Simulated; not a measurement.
Worked example: self-consistent single point of KNbO3 (P4mm, 5 atoms in the cell) in the unnamed code.

Method of the run: LDA (PW92), default PAW files made with PBE (plane waves; the unnamed code).

The change in words: lattice scaled by 1.015. Reference geometry:
```
CELL_PARAMETERS angstrom
      3.97966     0.00000     0.00000
      0.00000     3.97966     0.00000
      0.00000     0.00000     4.07618
ATOMIC_POSITIONS crystal
  K  0.50000 0.50000 0.49995
  Nb 0.00000 0.00000 0.01492
  O  0.50000 0.00000 0.97414
  O  0.00000 0.50000 0.97414
  O  0.00000 0.00000 0.47165
```

Reference input (self-consistent single point, DFT, LDA (PW92), plane waves, default PAW files made with PBE): basis.ecutwfc = 420 eV; kpoints.mp_grid.grid = 4 4 4; hamiltonian.xc = lda; hamiltonian.pseudopotentials = {kind: paw} (the program's default PAW files); scf.occupations.method = fixed. This run's input differs from it in these lines:

```diff
@@ -2,5 +2,5 @@
   lattice:
-    - [3.979662, 0.000000, 0.000000]
-    - [0.000000, 3.979662, 0.000000]
-    - [0.000000, 0.000000, 4.076175]
+    - [4.039357, 0.000000, 0.000000]
+    - [0.000000, 4.039357, 0.000000]
+    - [0.000000, 0.000000, 4.137318]
   atoms:
```

Output (repeated stretches shortened):

```
SCF iter   1: F=—  HF=-7610.112646 eV  |F-HF|=—  |Δ(HF+E_count)|=         —  Δρ=1.84e-2  dr2=2.12e-1  ethr=1.77e-3  ⟨swp⟩=4.6  Hψ=1887  notcnv=0  defer=41
all-band conjugate gradients solve this SCF's bands
preconditioner: auto → Resta (q_TF=auto, 2.500 Å⁻¹)
SCF iter   2: F=—  HF=-7610.074861 eV  |F-HF|=—  |Δ(HF+E_count)|=   3.78e-2  Δρ=8.09e-3  dr2=3.68e-2  ethr=5.30e-4  ⟨swp⟩=2.1  Hψ=811  notcnv=0  defer=45
   [... lines left out ...]
SCF iter   5: F=—  HF=-7610.066377 eV  |F-HF|=—  |Δ(HF+E_count)|=   1.61e-5  Δρ=4.20e-4  dr2=1.02e-4  ethr=5.96e-7  ⟨swp⟩=2.0  Hψ=710  notcnv=0  defer=27
SCF iter   6: F=—  HF=-7610.066362 eV  |F-HF|=—  |Δ(HF+E_count)|=   1.46e-5  Δρ=8.19e-5  dr2=4.96e-6  ethr=2.55e-7  ⟨swp⟩=2.1  Hψ=592  notcnv=0  defer=18
SCF iter   7: F=—  HF=-7610.066362 eV  |F-HF|=—  |Δ(HF+E_count)|=   7.70e-7  Δρ=2.09e-5  dr2=3.60e-7  ethr=1.24e-8  ⟨swp⟩=2.4  Hψ=637  notcnv=0  defer=18
SCF iter   8: F=-7610.066362 eV  HF=-7610.066362 eV  |F-HF|=3.48e-9  |Δ(HF+E_count)|=   1.74e-8  Δρ=3.67e-6  dr2=1.20e-8  ethr=2.50e-10  ⟨swp⟩=9.8  Hψ=2105  notcnv=0
SCF 1 converged in 8 iterations: F = -7610.066362 eV  dr2 = 1.20e-8
Free energy (F): -7610.066362 eV
Internal energy: -7610.066362 eV  (E = F + TS)
E sigma→0 (E₀):  -7610.066362 eV
Fermi energy:    7.409453 eV
--- Forces (eV/Å), atoms counted from 1 ---
  atom   1  K      0.00000000    -0.00000000     0.05276391
  atom   2  Nb     0.00000000    -0.00000000     0.50006955
  atom   3  O      0.00000000     0.00000000     0.09926381
  atom   4  O      0.00000000     0.00000000     0.09926381
  atom   5  O     -0.00000000    -0.00000000    -0.75136848
--- Stress (GPa, compression-positive) ---
      -13.208227       0.000000      -0.000000
        0.000000     -13.208227       0.000000
       -0.000000       0.000000     -12.587177
  P = ⅓ Tr σ = -13.0012 GPa (-130.012 kbar)
  The stress holds the Pulay correction. Without it, at fixed plane waves, as pw.x and ABINIT print it: P = -13.7104 GPa
```

The run converged in 8 iterations. Against the reference run the free energy goes up by 35.7 meV/atom, the pressure goes from -6.08 to -13.00 GPa, the largest force goes from 0.164 to 0.751 eV/Å and the gap on the mesh goes from 1.524 to 1.435 eV.

The starting cell comes from a database of computed structures (which also holds hypothetical and non-ambient phases and stackings), without a prior relaxation at this level. Its lattice was rescaled by a random factor within 2.5 % of one. For this run, on top of that: lattice scaled by 1.015. The unnamed code's pressure includes its estimate of the finite-basis (Pulay) stress. Without the estimate this run gives -13.71 GPa.

Keys are those of the unnamed code.
